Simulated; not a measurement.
Abridged output:

```
Relaxation: its limit of steps is 50 (relax.max_steps)
Pseudopotential: Sn, paw, valence charge 14
Pseudopotential: O, paw, valence charge 6
Crystal: 4 atoms, lattice volume = 64.700 Å³
Basis set: ecut = 420 eV, 1261 PW (Γ), exchange–correlation on 54×54×64 points (8 copies of the dense FFT grid, shifted against one another)
Bands: 24, of which v1, the nominal top of the filled ones, is band 20 counted from 1 (19 counted from 0)
Symmetry: 4 space group operations
k-points: 784 of 2925
Functional: x = pbesol(κ = 0.804, μ = 0.12345679012345678), c = pbesol(β = 0.046)
SCF iter   1: F=—  HF=-13022.349112 eV  |F-HF|=—  |Δ(HF+E_count)|=         —  Δρ=1.52e-2  dr2=1.25e-1  ethr=1.77e-3  ⟨swp⟩=5.8  Hψ=85001  notcnv=0
SCF iter   2: F=—  HF=-13022.319154 eV  |F-HF|=—  |Δ(HF+E_count)|=   3.00e-2  Δρ=2.69e-3  dr2=2.54e-3  ethr=3.12e-4  ⟨swp⟩=2.0  Hψ=32770  notcnv=0
SCF 1 converged in 10 iterations: F = -13022.318756 eV  dr2 = 7.19e-11
relax step   1: F+E_penalty+E_count = -13022.31875645 eV  Δ(F+E_penalty+E_count) = +0.000e0 eV  max|allowed force component| = 1.855e-1 eV/Å  Δτ_max = 0.0000 Å  (10 SCF iters, accepted)
Crystal: 4 atoms, lattice volume = 64.700 Å³
SCF iter   1: F=—  HF=-13022.322589 eV  |F-HF|=—  |Δ(HF+E_count)|=         —  Δρ=1.18e-3  dr2=7.04e-4  ethr=1.75e-6  ⟨swp⟩=2.0  Hψ=67899  notcnv=0
SCF iter   2: F=—  HF=-13022.322402 eV  |F-HF|=—  |Δ(HF+E_count)|=   1.87e-4  Δρ=5.68e-4  dr2=1.64e-4  ethr=1.75e-6  ⟨swp⟩=2.1  Hψ=33434  notcnv=0
SCF 2 converged in 8 iterations: F = -13022.322327 eV  dr2 = 1.14e-10
relax step   2: F+E_penalty+E_count = -13022.32232682 eV  Δ(F+E_penalty+E_count) = -3.570e-3 eV  max|allowed force component| = 1.202e-1 eV/Å  Δτ_max = 0.0142 Å  (8 SCF iters, accepted)
Crystal: 4 atoms, lattice volume = 64.700 Å³
SCF iter   1: F=—  HF=-13022.324057 eV  |F-HF|=—  |Δ(HF+E_count)|=         —  Δρ=1.34e-3  dr2=5.34e-4  ethr=2.58e-5  ⟨swp⟩=3.5  Hψ=55157  notcnv=0
SCF iter   2: F=—  HF=-13022.323924 eV  |F-HF|=—  |Δ(HF+E_count)|=   1.33e-4  Δρ=6.83e-4  dr2=1.49e-4  ethr=1.33e-6  ⟨swp⟩=2.0  Hψ=40642  notcnv=0
SCF 3 converged in 8 iterations: F = -13022.323864 eV  dr2 = 2.26e-10
relax step   3: F+E_penalty+E_count = -13022.32386412 eV  Δ(F+E_penalty+E_count) = -1.537e-3 eV  max|allowed force component| = 6.610e-2 eV/Å  Δτ_max = 0.0135 Å  (8 SCF iters, accepted)
Crystal: 4 atoms, lattice volume = 64.700 Å³
[...]
SCF 5 converged in 7 iterations: F = -13022.324300 eV  dr2 = 1.27e-10
relax step   5: F+E_penalty+E_count = -13022.32430039 eV  Δ(F+E_penalty+E_count) = -1.083e-4 eV  max|allowed force component| = 8.081e-4 eV/Å  Δτ_max = 0.0022 Å  (7 SCF iters, accepted)
SCF converged after 7 iterations
Free energy (F): -13022.324300 eV
Internal energy: -13022.313721 eV  (E = F + TS)
E sigma→0 (E₀):  -13022.319011 eV
Entropy (-TS):   -0.010580 eV (-2.645 meV/atom)
Fermi energy:    11.069748 eV
  E_disp       = -0.936475  (pairwise vdW)
--- Forces (eV/Å), atoms counted from 1 ---
  atom   1  Sn    -0.00015238     0.00000000    -0.00021466
  atom   2  Sn     0.00015238     0.00000000     0.00021466
  atom   3  O     -0.00080813     0.00000000     0.00002408
  atom   4  O      0.00080813     0.00000000    -0.00002408
--- Stress (GPa, compression-positive) ---
        0.086388       0.000000      -1.321485
        0.000000       0.074008       0.000000
       -1.321485       0.000000       0.110888
  P = ⅓ Tr σ = 0.0904 GPa (0.904 kbar)
--- Relaxed structure (5 steps of the walk, 5 accepted, 0 SCFs on fresh bases) ---
  atoms:
    - { symbol: Sn, position: [0.5069386630375515, 0.0, 0.7462035847948094] }
    - { symbol: Sn, position: [-0.00693866303755147, 0.5000000000000001, 0.2537964152051909] }
    - { symbol: O, position: [0.501445755738362, 0.5000000000000001, 0.00011212403634848923] }
    - { symbol: O, position: [-0.0014457557383619189, 0.0, -0.00011212403634849079] }
```

**Question.** What was computed, and what are the main results?

**Answer.** SnO, 4 atoms in the cell, with PBEsol-D3(BJ) (plane waves to 420 eV, PAW, no spin-orbit coupling). The last SCF converged to F = -13022.324300 eV, or -3255.5811 eV per atom, at a pressure of 0.09 GPa. The total energy compares only with runs of the same code, potentials and settings.

The cells carry an imposed strain or load. Stability against distortions was not tested. The final runs are not spin-polarised. The cell was made from SnO (space group P4/nmm, No. 129; layered, stacked along the Cartesian z axis) by this change: tensor shear ε_xz = +1.67 %.

Keys are those of the program.
